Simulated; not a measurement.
# Ge2Sb2Te5, pressure series

The parent structure is Ge₂Sb₂Te₅ (space group P-3m1, No. 164).

```xyz
9
Lattice="4.2933 0.0000 0.0000 -2.1466 3.7181 0.0000 0.0000 0.0000 17.6342" Properties=species:S:1:pos:R:3 pbc="T T T"
Te     0.0000     0.0000     0.0000
Ge     2.1466     1.2394     1.7323
Ge     0.0000     2.4787    15.9019
Te     0.0000     2.4787     3.4226
Te     2.1466     1.2394    14.2116
Sb     0.0000     0.0000     5.4567
Sb     0.0000     0.0000    12.1775
Te     2.1466     1.2394     7.1667
Te     0.0000     2.4787    10.4675
```

Cell and atoms are relaxed at each pressure.

Levels (PAW): PBE (420 eV, no spin-orbit coupling); r2SCAN (500 eV, scalar-relativistic without spin-orbit coupling).

The base cell above is that of PBE; each level relaxes its own structures.

| case | band gap, PBE | band gap, r2SCAN |
|---|---|---|
| pressure 0.9 GPa | 0.30 eV | 0.35 eV |
| pressure 2.1 GPa | 0.15 eV | 0.15 eV |
| pressure 4.5 GPa | zero | zero |
| pressure 9 GPa | zero | zero |
| pressure 15 GPa | zero | zero |
| pressure 30 GPa | zero | zero |

 

The two levels differ by at most about 0.05 eV. They put the cases in the same order.

A case with no gap was solved on a k-mesh chosen for an insulator, which is coarse for it. Spin-orbit coupling, missing from the scalar runs, can matter with Sb and Te. Load acts through the strain it causes; cell and atoms are relaxed under it. No phonon test of stability was made. Competing high-pressure phases were not computed. All final runs are without spin polarisation. A zero or small gap of Ge2Sb2Te5 under pressure 0.9 GPa, Ge2Sb2Te5 under pressure 2.1 GPa, Ge2Sb2Te5 under pressure 4.5 GPa and Ge2Sb2Te5 under pressure 9 GPa can be the functional's error rather than a property of the material.
